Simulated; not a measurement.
The parent structure is ZrO2 in the fluorite structure (space group Fm-3m, No. 225; a = 5.116 Å).

The other end (x = 1) is HfO$_{2}$ in the fluorite structure (space group Fm-3m, No. 225): 11.04 Å³/atom, gap 3.75 eV; this end may not be an ambient phase.

All numbers come from PBE, no spin-orbit coupling.

Before the change:

- Band gap = 3.32 eV

It is then changed as follows: a fraction x = 0.667 of the Zr sites is given to Hf, ordered in a cell of 9 atoms (starting symmetry P-3m1) and fully relaxed.

Starting cell:

```
CELL_PARAMETERS angstrom
     -2.55186     0.00000    -2.55186
      2.55186    -2.55186     0.00000
     -5.10373    -5.10373     5.10373
ATOMIC_POSITIONS crystal
  Hf 0.00000 0.00000 0.00000
  Zr 0.33333 0.66667 0.66667
  Hf 0.66667 0.33333 0.33333
  O  0.33333 0.66667 0.91667
  O  0.66667 0.33333 0.58333
  O  0.00000 0.00000 0.25000
  O  0.00000 0.00000 0.75000
  O  0.33333 0.66667 0.41667
  O  0.66667 0.33333 0.08333
```

### Question
What happens to the gap character?

### Answer
The gap character (in this cell's own zone, which can be folded) comes out as indirect, M → Γ.

### Question
How does this affect the band gap?

### Answer
The band gap goes up by 0.18 eV to 3.50 eV.

### Question
How does this affect the mean first-shell distances?

### Answer
The mean first-shell distances comes out as Zr–O 2.215 Å (end compound 2.215 Å), Hf–O 2.208 Å (end compound 2.207 Å).

### Question
What does the calculation give for the deviation of the volume from the linear after the change?

### Answer
The deviation of the volume from the linear (Vegard-type) interpolation is 0.0 %.

Each cell is one ordered arrangement of few atoms, which overstates ordering effects compared with a random alloy. Spin-orbit coupling, missing from the scalar runs, can matter with Hf. Whether these cells are dynamically stable was not tested. This is not the structure that ZrO2 has at room temperature and ambient pressure. This is not the structure that HfO2 has at room temperature and ambient pressure. k-point labels follow each cell's own Brillouin zone.
